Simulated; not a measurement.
Consider CdF$_{2}$ in the fluorite structure (space group Fm-3m, No. 225; a = 5.384 Å).

The change: an isotropic linear strain of +0.68 %, atoms relaxed at fixed cell.

Levels (PAW): PBEsol (420 eV, no spin-orbit coupling); r2SCAN (500 eV, no spin-orbit coupling); HSE06 (420 eV, no spin-orbit coupling).

At the geometry relaxed with PBEsol, these levels gave the following band gaps, in shuffled order: (a) 2.87 eV, (b) 5.13 eV, (c) 3.73 eV.

Question: Match each gap to its level.

Answer: (a) PBEsol; (b) HSE06; (c) r2SCAN.

Single points use the geometry relaxed with PBEsol. HSE06 was sampled on its mesh, a few special points and the semilocal edge points, so its gap is an upper bound. No phonon test of stability was made.
